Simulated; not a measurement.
Start of a relaxation of (Si)1/(ZnS)3 zinc blende (110) superlattice on Si:

```
CELL_PARAMETERS angstrom
      3.86904     0.00000     0.00000
      0.00000     5.46735     0.00000
      0.00000     0.00000     7.70201
ATOMIC_POSITIONS crystal
  Si 0.00000 0.00000 0.00000
  Si 0.50000 0.25000 0.00000
  Zn 0.50000 0.50000 0.25039
  S  0.00000 0.75000 0.25039
  Zn 0.00000 0.00000 0.50000
  S  0.50000 0.25000 0.50000
  Zn 0.50000 0.50000 0.74961
  S  0.00000 0.75000 0.74961
```

All values below come from PBE (plane waves to 420 eV, PAW). Spin–orbit coupling is left out. Its k-point mesh 6×5×3, Fermi–Dirac width 0.01 eV.

Held fixed: cell quantities a, b, angles; free forces relaxed under 0.02 eV/Å.

What does it relax into, and how much energy is released?

The energy falls by 0.184 eV, and the end has space group Pmm2, which the start had and the run cannot lower.

```
CELL_PARAMETERS angstrom
      3.86904     0.00000     0.00000
      0.00000     5.46735     0.00000
      0.00000     0.00000     7.75698
ATOMIC_POSITIONS crystal
  Si 0.00000 0.99132 0.00000
  Si 0.50000 0.22511 0.00000
  Zn 0.50000 0.48739 0.23890
  S  0.00000 0.75835 0.24422
  Zn 0.00000 0.02460 0.50000
  S  0.50000 0.26749 0.50000
  Zn 0.50000 0.48739 0.76110
  S  0.00000 0.75835 0.75578
```
